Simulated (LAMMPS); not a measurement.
Consider a free-standing liquid film of V, 2430 atoms, at 2950 K in molecular dynamics.

Model: classical MD, pair style eam/fs, file VFe_mm.eam.fs, run in LAMMPS.

The surface tension is 0.88 ± 0.05 N/m and the excess potential energy of the surface is 1.7 J/m². The number density in the middle comes out as 0.0677 Å⁻³ and the cost is around 3 core-minutes (rough).

Potential: file VFe_mm.eam.fs of the LAMMPS distribution.

Caution: this liquid lies under the melting point of about 3120 K that EAM-type VFe_mm.eam.fs gives, so it is undercooled.

Uncertainties are statistical and leave out the potential's own error.
